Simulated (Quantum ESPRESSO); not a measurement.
Input and output of a self-consistent single point for SiO₂ (Pnnm, 36 atoms in the cell) (Quantum ESPRESSO)

Computed with LDA (PZ), GBRV 1.5 ultrasoft (LDA) pseudopotentials (plane waves; Quantum ESPRESSO 7.5).

The input file:

```fortran
&CONTROL
   calculation = 'scf',
   outdir = './out',
   pseudo_dir = './',
   tprnfor = .true.,
   tstress = .true.,
/
&SYSTEM
   ibrav = 8,
   celldm(1) = 9.3472638241,
   celldm(2) = 1.662027968451,
   celldm(3) = 2.822458903610,
   nat = 36,
   ntyp = 2,
   ecutwfc = 40,
   ecutrho = 200,
   occupations = 'smearing',
   smearing = 'fd',
   degauss = 0.000734986,
/
&ELECTRONS
   conv_thr = 1.0d-9,
/
ATOMIC_SPECIES
Si    28.0850  si_lda_v1.uspp.F.UPF
O     15.9990  o_lda_v1.2.uspp.F.UPF
ATOMIC_POSITIONS {crystal}
Si    0.3842800000    0.3180000000    0.2012300000
Si    0.6157200000    0.6820000000    0.7987700000
Si    0.6157200000    0.6820000000    0.2012300000
Si    0.3842800000    0.3180000000    0.7987700000
Si    0.8842800000    0.1820000000    0.2987700000
Si    0.1157200000    0.8180000000    0.7012300000
Si    0.1157200000    0.8180000000    0.2987700000
Si    0.8842800000    0.1820000000    0.7012300000
Si    0.2474300000    0.8809700000    0.5000000000
Si    0.7525700000    0.1190300000    0.5000000000
Si    0.7474300000    0.6190300000    0.0000000000
Si    0.2525700000    0.3809700000    0.0000000000
O     0.1321700000    0.3012900000    0.2734900000
O     0.8678300000    0.6987100000    0.7265100000
O     0.8678300000    0.6987100000    0.2734900000
O     0.1321700000    0.3012900000    0.7265100000
O     0.6321700000    0.1987100000    0.2265100000
O     0.3678300000    0.8012900000    0.7734900000
O     0.3678300000    0.8012900000    0.2265100000
O     0.6321700000    0.1987100000    0.7734900000
O     0.2693700000    0.2736000000    0.0958700000
O     0.7306300000    0.7264000000    0.9041300000
O     0.7306300000    0.7264000000    0.0958700000
O     0.2693700000    0.2736000000    0.9041300000
O     0.7693700000    0.2264000000    0.4041300000
O     0.2306300000    0.7736000000    0.5958700000
O     0.2306300000    0.7736000000    0.4041300000
O     0.7693700000    0.2264000000    0.5958700000
O     0.5000000000    0.5000000000    0.2060400000
O     0.5000000000    0.5000000000    0.7939600000
O     0.0000000000    0.0000000000    0.2939600000
O     0.0000000000    0.0000000000    0.7060400000
O     0.0000000000    0.0000000000    0.5000000000
O     0.5000000000    0.5000000000    0.0000000000
O     0.5000000000    0.0000000000    0.5000000000
O     0.0000000000    0.5000000000    0.0000000000
K_POINTS {automatic}
3 2 1  0 0 0
```

The program printed (abridged):

```
     G-vector sticks info
     --------------------
     sticks:   dense  smooth     PW     G-vecs:    dense   smooth      PW
     Sum        2303    1851    503               182857   131013   18781

     bravais-lattice index     =            8
     lattice parameter (alat)  =       9.3473  a.u.
     unit-cell volume          =    3831.0644 (a.u.)^3
     number of atoms/cell      =           36
     number of atomic types    =            2
     number of electrons       =       192.00
     number of Kohn-Sham states=          115
     kinetic-energy cutoff     =      40.0000  Ry
     charge density cutoff     =     200.0000  Ry
     scf convergence threshold =      1.0E-09
     mixing beta               =       0.7000
     number of iterations used =            8  plain     mixing
     Exchange-correlation= SLA  PZ   NOGX NOGC
                           (   1   1   0   0   0   0   0)

     crystal axes: (cart. coord. in units of alat)
               a(1) = (   1.000000   0.000000   0.000000 )
               a(2) = (   0.000000   1.662028   0.000000 )
               a(3) = (   0.000000   0.000000   2.822459 )

     reciprocal axes: (cart. coord. in units 2 pi/alat)
               b(1) = (  1.000000  0.000000  0.000000 )
               b(2) = (  0.000000  0.601675  0.000000 )
               b(3) = (  0.000000  0.000000  0.354301 )

     ./si_lda_v1.uspp.F.UPF
     Pseudo is Ultrasoft + core correction, Zval =  4.0
     Using radial grid of  899 points,  6 beta functions with:
     Q(r) pseudized with  8 coefficients,  rinner =    0.900   0.900   0.900
                                                       0.900   0.900

     ./o_lda_v1.2.uspp.F.UPF
     Pseudo is Ultrasoft + core correction, Zval =  6.0
     Using radial grid of  737 points,  5 beta functions with:
     Q(r) pseudized with  8 coefficients,  rinner =    0.900   0.900   0.900
                                                       0.900   0.900

   [... lines left out ...]
         5        Si     tau(   5) = (   0.8842800   0.3024891   0.8432660  )
         6        Si     tau(   6) = (   0.1157200   1.3595389   1.9791929  )
   [... 25 lines left out ...]
        32        O      tau(  32) = (   0.0000000   0.0000000   1.9927689  )
        33        O      tau(  33) = (   0.0000000   0.0000000   1.4112295  )
        34        O      tau(  34) = (   0.5000000   0.8310140   0.0000000  )
        35        O      tau(  35) = (   0.5000000   0.0000000   1.4112295  )
        36        O      tau(  36) = (   0.0000000   0.8310140   0.0000000  )

     number of k points=     4  Fermi-Dirac smearing, width (Ry)=  0.0007
                       cart. coord. in units 2pi/alat
        k(    1) = (   0.0000000   0.0000000   0.0000000), wk =   0.3333333
        k(    2) = (   0.0000000  -0.3008373   0.0000000), wk =   0.3333333
        k(    3) = (   0.3333333   0.0000000   0.0000000), wk =   0.6666667
        k(    4) = (   0.3333333  -0.3008373   0.0000000), wk =   0.6666667

     Dense  grid:   182857 G-vectors     FFT dimensions: (  48,  72, 120)

     Smooth grid:   131013 G-vectors     FFT dimensions: (  40,  64, 108)

     Initial potential from superposition of free atoms

     starting charge     191.9927, renormalised to     192.0000
     Self-consistent Calculation

     iteration #  1     ecut=    40.00 Ry     beta= 0.70
     Davidson diagonalization with overlap
     ethr =  1.00E-02,  avg # of iterations =  3.0

     total energy              =    -890.21424093 Ry
     estimated scf accuracy    <       9.71844028 Ry

     iteration #  2     ecut=    40.00 Ry     beta= 0.70
     Davidson diagonalization with overlap
     ethr =  5.06E-03,  avg # of iterations =  2.0

     total energy              =    -893.40587423 Ry
     estimated scf accuracy    <       6.15152173 Ry

     iteration #  3     ecut=    40.00 Ry     beta= 0.70
     Davidson diagonalization with overlap
     ethr =  3.20E-03,  avg # of iterations =  2.0

     total energy              =    -894.33732549 Ry
     estimated scf accuracy    <       0.07795562 Ry

   [... 8 blocks of this kind left out ...]

     iteration # 12     ecut=    40.00 Ry     beta= 0.70
     Davidson diagonalization with overlap
     ethr =  1.33E-11,  avg # of iterations =  3.2

     total energy              =    -894.38179634 Ry
     estimated scf accuracy    <          3.3E-09 Ry

     iteration # 13     ecut=    40.00 Ry     beta= 0.70
     Davidson diagonalization with overlap
     ethr =  1.70E-12,  avg # of iterations =  2.5
     End of self-consistent calculation

          k = 0.0000 0.0000 0.0000 ( 16409 PWs)   bands (ev):

   -19.1866 -18.9198 -18.8932 -18.5147 -18.4067 -18.3833 -17.9277 -17.8817
   -17.6587 -17.3614 -17.3350 -17.0405 -17.0136 -16.9537 -16.9409 -16.9384
   -16.9363 -16.9127 -16.8954 -16.8874 -16.8759 -16.8600 -16.7210 -16.6639
    -9.4212  -8.8994  -8.7040  -8.2524  -7.9747  -7.6116  -6.9081  -6.7536
    -6.4847  -5.7749  -5.7590  -5.6621  -5.6510  -5.5174  -5.4830  -5.4707
    -5.3734  -5.2456  -5.2355  -5.1223  -5.0189  -4.8609  -4.6864  -4.5191
    -3.8585  -3.7818  -2.9572  -2.8714  -2.8156  -2.7131  -2.7109  -2.6519
    -2.6328  -2.5789  -2.4416  -2.3785  -2.3391  -2.3234  -2.3103  -2.3028
    -2.0675  -2.0439  -1.8758  -1.8002  -1.7932  -1.7417  -1.7377  -1.7273
    -1.6967  -1.5825  -1.5016  -1.4632  -1.3776  -1.2544  -1.1877  -1.0924
    -0.9202  -0.9064  -0.8747  -0.7574  -0.6885  -0.6315  -0.5657  -0.5015
    -0.4360  -0.3337  -0.2112   0.0488   0.0748   0.1436   0.3180   0.4084
     5.7563   6.7989   7.0182   8.0186   8.4362   8.4746   8.6299   8.7040
     8.7668   8.8152   8.8639   9.2021   9.2444   9.3015   9.5185   9.5702
     9.5884   9.6615   9.7538

          k = 0.0000-0.3008 0.0000 ( 16408 PWs)   bands (ev):

   -19.0691 -19.0691 -18.7101 -18.7101 -18.4530 -18.4530 -17.8017 -17.8017
   -17.5482 -17.5482 -17.0885 -17.0885 -17.0120 -17.0120 -16.9708 -16.9708
   -16.9334 -16.9334 -16.9004 -16.9004 -16.8630 -16.8630 -16.7080 -16.7080
    -9.0666  -9.0666  -8.4115  -8.4115  -8.1585  -8.1585  -6.7110  -6.7110
    -6.0849  -6.0849  -5.6278  -5.6278  -5.5450  -5.5450  -5.4557  -5.4557
    -5.4304  -5.4304  -5.1921  -5.1921  -4.8534  -4.8534  -4.6796  -4.6796
    -3.8206  -3.8206  -2.9117  -2.9117  -2.7542  -2.7542  -2.6552  -2.6552
    -2.5579  -2.5579  -2.4311  -2.4311  -2.2925  -2.2925  -2.1850  -2.1850
    -2.0115  -2.0115  -1.9041  -1.9041  -1.8801  -1.8801  -1.6917  -1.6917
    -1.6811  -1.6811  -1.5653  -1.5653  -1.4162  -1.4162  -0.9648  -0.9648
    -0.8596  -0.8596  -0.6857  -0.6857  -0.6339  -0.6339  -0.5351  -0.5351
    -0.3927  -0.3927  -0.3410  -0.3410   0.0558   0.0558   0.3589   0.3589
   [... lines left out ...]
     the Fermi energy is     2.7342 ev
!    total energy              =    -894.38179634 Ry
   [... lines left out ...]

     convergence has been achieved in  13 iterations

     Forces acting on atoms (cartesian axes, Ry/au):

     atom    1 type  1   force =    -0.00045994   -0.00077390   -0.00144873
     atom    2 type  1   force =     0.00045994    0.00077390    0.00144873
     atom    3 type  1   force =     0.00045994    0.00077390   -0.00144873
     atom    4 type  1   force =    -0.00045994   -0.00077390    0.00144873
     atom    5 type  1   force =    -0.00045994    0.00077390    0.00144873
     atom    6 type  1   force =     0.00045994   -0.00077390   -0.00144873
   [... 25 lines left out ...]
     atom   32 type  2   force =     0.00000000    0.00000000    0.00086815
     atom   33 type  2   force =     0.00000000    0.00000000    0.00000000
     atom   34 type  2   force =     0.00000000    0.00000000   -0.00000000
     atom   35 type  2   force =     0.00000000    0.00000000   -0.00000000
     atom   36 type  2   force =     0.00000000    0.00000000    0.00000000

     Total force =     0.032572     Total SCF correction =     0.000034

          total   stress  (Ry/bohr**3)                   (kbar)     P=       19.47
   0.00014276   0.00000000   0.00000000           21.00        0.00        0.00
   0.00000000   0.00014615   0.00000000            0.00       21.50        0.00
   0.00000000   0.00000000   0.00010811            0.00        0.00       15.90

   JOB DONE.
```

The run converged in 13 iterations.

The starting cell comes from a database of computed structures (which also holds hypothetical and non-ambient phases and stackings), without a prior relaxation at this level. Its lattice was rescaled by a random factor within 2.5 % of one.

Cost on one core of a shared machine: roughly 4 min.
